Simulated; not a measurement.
## BeS: response to strain

The reference is BeS in the zinc blende structure (space group F-43m, No. 216; a = 4.8381 Å). Axes: x, y, z lie along the cube axes.

Strains are applied to the cell and any free atomic positions relax.

Computed with PBEsol, no spin-orbit coupling.

Candidates:
(a) uniaxial strain ε_zz = +1.50 %
(b) uniaxial strain ε_zz = −2.50 %
(c) uniaxial strain ε_zz = −2.00 %
(d) uniaxial strain ε_zz = +2.50 %

For the base:

* **Band gap**: 2.91 eV

Q: Order them by band gap, highest first.

A: (a) uniaxial strain ε_zz = +1.50 % (2.88 eV), (d) uniaxial strain ε_zz = +2.50 % (2.86 eV), (c) uniaxial strain ε_zz = −2.00 % (2.68 eV), (b) uniaxial strain ε_zz = −2.50 % (2.63 eV)

No phonon test of stability was made.
